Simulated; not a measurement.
Amorphous Al₅₂O₇₈, 130 atoms at 2.97 g/cm³, one PBE-relaxed geometry, zone centre. Methods: PBE, scalar-relativistic without spin-orbit coupling; r2SCAN, scalar-relativistic without spin-orbit coupling; HSE06, scalar-relativistic without spin-orbit coupling. Plane waves to 420 eV (r2SCAN 500 eV); exact exchange is cut at the cell's faces. At PBE the levels at the filled edge of the gap are localised (band-tail or defect states), and the nearest spread-out levels lie 3.9 eV apart at the zone centre. All rungs ran without spin polarisation.

The cell was melted and quenched by ab initio molecular dynamics and then relaxed. The hot cell started wider than the set density and was brought back towards it in steps. It is a model cell: composition and starting density were chosen by hand, and all elements were melted together. No dispersion term was used. Its density started from a set value of 2.97 and ended at 2.97 g/cm³. Cooling (nominally 2200 K/ps over its main leg) ran many orders faster than in experiment, which tends to leave more defects and strain. A cell of this size samples the disorder only roughly. Volume and shape were free in the relaxation.

The relaxation ran on the zone centre alone. At PBE the level gap is 2.85 eV on a 2×2×2 Γ-centred mesh, and the spacing at the zone centre alone 2.85 eV.

Problem. What zone-centre spacing does r2SCAN give, roughly?

Solution. 3.47 eV (+0.62 eV against PBE).

Problem. What zone-centre spacing does HSE06 give, roughly?

Solution. 4.51 eV (+1.66 eV against PBE).

The highest filled and the lowest empty state spread over these numbers of atoms (participation numbers): PBE: 4.4 and 98.9; r2SCAN: 4.3 and 98.2; HSE06: 4.3 and 97.9.
